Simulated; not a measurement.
Step 2 of the relaxation of Cu vacancy + H interstitial in fcc Cu, charge 0: positions (Å) and forces (eV/Å). The numbers are results of PBE, PAW (plane waves to 420 eV), not measurements. 6×6×6 shifted k-points, no spin polarisation. The relaxation began from host sites. No random moves were made, so the site's symmetry is held. Other starts of this defect can end lower.

```
32
Lattice="7.2600 0.0000 0.0000 0.0000 7.2600 0.0000 0.0000 0.0000 7.2600" Properties=species:S:1:pos:R:3:forces:R:3 pbc="T T T"
Cu    -0.0063     1.8116     1.8116   -0.0449   -0.0403   -0.0403
Cu     1.8059     0.0000     1.8113   -0.1357    0.0000   -0.0534
Cu     1.8059     1.8113     0.0000   -0.1357   -0.0534    0.0000
Cu    -0.0050     0.0000     3.6300   -0.0179    0.0000    0.0000
Cu    -0.0063     1.8116     5.4484   -0.0449   -0.0403    0.0403
Cu     1.8059     0.0000     5.4487   -0.1357    0.0000    0.0534
Cu     1.8104     1.8134     3.6300   -0.0044   -0.0165    0.0000
Cu    -0.0050     3.6300     0.0000   -0.0179    0.0000    0.0000
Cu    -0.0063     5.4484     1.8116   -0.0449    0.0403   -0.0403
Cu     1.8104     3.6300     1.8134   -0.0044    0.0000   -0.0165
Cu     1.8059     5.4487     0.0000   -0.1357    0.0534    0.0000
Cu    -0.0023     3.6300     3.6300    0.0051    0.0000    0.0000
Cu    -0.0063     5.4484     5.4484   -0.0449    0.0403    0.0403
Cu     1.8104     3.6300     5.4466   -0.0044    0.0000    0.0165
Cu     1.8104     5.4466     3.6300   -0.0044    0.0165    0.0000
Cu     3.6399     0.0000     0.0000    0.1466    0.0000    0.0000
Cu     3.6310     1.8158     1.8158    0.0501    0.0303    0.0303
Cu     5.4472     0.0000     1.8108    0.0503    0.0000   -0.0690
Cu     5.4472     1.8108     0.0000    0.0503   -0.0690    0.0000
Cu     3.6254     0.0000     3.6300   -0.0300    0.0000    0.0000
Cu     3.6310     1.8158     5.4442    0.0501    0.0303   -0.0303
Cu     5.4472     0.0000     5.4492    0.0503    0.0000    0.0690
Cu     5.4453     1.8134     3.6300    0.0252   -0.0134    0.0000
Cu     3.6254     3.6300     0.0000   -0.0300    0.0000    0.0000
Cu     3.6310     5.4442     1.8158    0.0501   -0.0303    0.0303
Cu     5.4453     3.6300     1.8134    0.0252    0.0000   -0.0134
Cu     5.4472     5.4492     0.0000    0.0503    0.0690    0.0000
Cu     3.6287     3.6300     3.6300    0.0032    0.0000    0.0000
Cu     3.6310     5.4442     5.4442    0.0501   -0.0303   -0.0303
Cu     5.4453     3.6300     5.4466    0.0252    0.0000    0.0134
Cu     5.4453     5.4466     3.6300    0.0252    0.0134    0.0000
H      1.4400     0.0000     0.0000    0.1797    0.0000    0.0000
```

The cell's energy here lies 0.041 eV above the relaxed end, reached after 6 steps.
